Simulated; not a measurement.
Starting structure for the (211) surface of tetragonal indium in its 1x1 cell, outermost plane spacing 1.43 Å in the ideal cut.

```xyz
8
Lattice="3.4182 0.0000 0.0000 -1.4458 5.6358 0.0000 0.0000 0.0000 26.0000" Properties=species:S:1:pos:R:3 pbc="T T T"
In     0.1756     3.1016     8.0092
In     1.7969     0.5674     9.4351
In     1.9724     3.6691    10.8611
In     0.1756     1.1349    12.2870
In     0.3511     4.2365    13.7130
In     1.9724     1.7023    15.1389
In     2.1480     4.8039    16.5649
In     0.3511     2.2698    17.9908
```

Level of theory: PBE (plane waves to 420 eV, PAW).

Set-up: 8 atoms, 10.0 Å thick at the start (thin: gaps and levels are the slab's own); mesh 11x7x1; 0.1 eV smearing; dipole correction on; all atoms relaxed; start symmetry kept, larger cells not searched; no spin, no spin-orbit, no U.

Q: Which atoms move most when this structure relaxes, how far, and what energy is gained?

A: the energy falls by 0.094 eV. Moves over a fifth of the largest (Å, atoms counted from 1):

```
atom     Δx     Δy     Δz
----  -----  -----  -----
In1    0.05   0.57   0.25
In8   -0.05  -0.57  -0.25
In2    0.25   0.44  -0.16
In7   -0.25  -0.44   0.16
In3   -0.02   0.28   0.19
In6    0.02  -0.28  -0.19
In4    0.13   0.11  -0.12
In5   -0.13  -0.11   0.12
```

Path of the relaxation:

| step | E − E_final (eV) | largest force component (eV/Å) |
|---|---|---|
| 1 | 0.094 | 0.103 |
| 2 | 0.071 | 0.073 |
| 3 | 0.030 | 0.049 |
| 4 | 0.011 | 0.053 |
| 5 | 0.003 | 0.034 |
| 6 | 0.001 | 0.011 |
| 7 | 0.001 | 0.011 |
| 8 | 0.000 | 0.008 |
